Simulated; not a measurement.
BeTe/MgS zinc blende (001) superlattice Be7Mg5S6Te6 on BeTe, with like interfaces (MgS held in this type, which need not be the stable form)

A (001) superlattice of 6 double layers of BeTe and 6 of MgS (both in the zinc blende type), in-plane lattice that of BeTe; the first cation plane of MgS is replaced by that of BeTe, so both interfaces are alike; the cell holds Be7Te6S6Mg5 (MgS held in this type, which need not be the stable form). Offsets are the edge of MgS less that of BeTe.

Levels used, each named beside its values: PBE (plane waves to 420 eV, PAW); HSE06 (plane waves to 420 eV, PAW). Geometries and values that name no level are of the first. Scalar-relativistic, without spin–orbit coupling; with elements this heavy it can move edges by tenths of an eV. Its k-point mesh 6×6×1, Fermi–Dirac width 0.01 eV. HSE06 ran on meshes of its own (5×5×4); its edges and gaps are taken over the mesh and over extra points off it, mostly where PBE has its edges.

- period = 33.45 Å
- in-plane lattice vector = 4.005 Å
- strain of bulk MgS held on this lattice, in plane and along the normal = -0.60 %, then +0.78 %
- PBE gap of the superlattice over the mesh and listed points off it = 1.94 eV
- valence offset, MgS less BeTe (PBE) = -1.84 eV
- valence offset, MgS less BeTe (HSE06 edges on the PBE line-up) = -2.12 eV

```yaml
crystal:
  lattice:
    - [4.00514, 0.00000, 0.00000]
    - [0.00000, 4.00514, 0.00000]
    - [0.00000, 0.00000, 33.44755]
  atoms:
    - { symbol: Be, position: [0.00000, 0.00000, 0.99482] }
    - { symbol: Te, position: [0.50000, 0.00000, 0.03724] }
    - { symbol: Be, position: [0.50000, 0.50000, 0.07930] }
    - { symbol: Te, position: [0.00000, 0.50000, 0.12166] }
    - { symbol: Be, position: [0.00000, 0.00000, 0.16398] }
    - { symbol: Te, position: [0.50000, 0.00000, 0.20631] }
    - { symbol: Be, position: [0.50000, 0.50000, 0.24863] }
    - { symbol: Te, position: [0.00000, 0.50000, 0.29095] }
    - { symbol: Be, position: [0.00000, 0.00000, 0.33329] }
    - { symbol: Te, position: [0.50000, 0.00000, 0.37560] }
    - { symbol: Be, position: [0.50000, 0.50000, 0.41796] }
    - { symbol: Te, position: [0.00000, 0.50000, 0.46003] }
    - { symbol: Be, position: [0.00000, 0.00000, 0.50244] }
    - { symbol: S, position: [0.50000, 0.00000, 0.53385] }
    - { symbol: Mg, position: [0.50000, 0.50000, 0.57704] }
    - { symbol: S, position: [0.00000, 0.50000, 0.61987] }
    - { symbol: Mg, position: [0.00000, 0.00000, 0.66278] }
    - { symbol: S, position: [0.50000, 0.00000, 0.70570] }
    - { symbol: Mg, position: [0.50000, 0.50000, 0.74863] }
    - { symbol: S, position: [0.00000, 0.50000, 0.79156] }
    - { symbol: Mg, position: [0.00000, 0.00000, 0.83448] }
    - { symbol: S, position: [0.50000, 0.00000, 0.87739] }
    - { symbol: Mg, position: [0.50000, 0.50000, 0.92022] }
    - { symbol: S, position: [0.00000, 0.50000, 0.96341] }
```
